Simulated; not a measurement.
One structure in several materials: (0001) film, 1 layers, bare. Model cells with vacuum, each cut from its own PBE crystal and relaxed in the symmetry of the start; in-plane lattice held, smallest surface cell. Spin was allowed only where a name says so.

Candidates: Y (hcp), spin-polarised, net moment 1.2 μB; Os (hcp), spin-polarised, net moment 0.9 μB; Ti (hcp), spin-polarised, net moment 2.1 μB; Co (hcp), spin-polarised, net moment 2.0 μB. Spin-orbit coupling is left out.

### Question
Put the candidates in order of work function, lowest first, for PBE.

### Answer
Y (hcp), spin-polarised, net moment 1.2 μB (3.6 eV), Ti (hcp), spin-polarised, net moment 2.1 μB (4.1 eV), Co (hcp), spin-polarised, net moment 2.0 μB (5.0 eV), Os (hcp), spin-polarised, net moment 0.9 μB (5.8 eV)
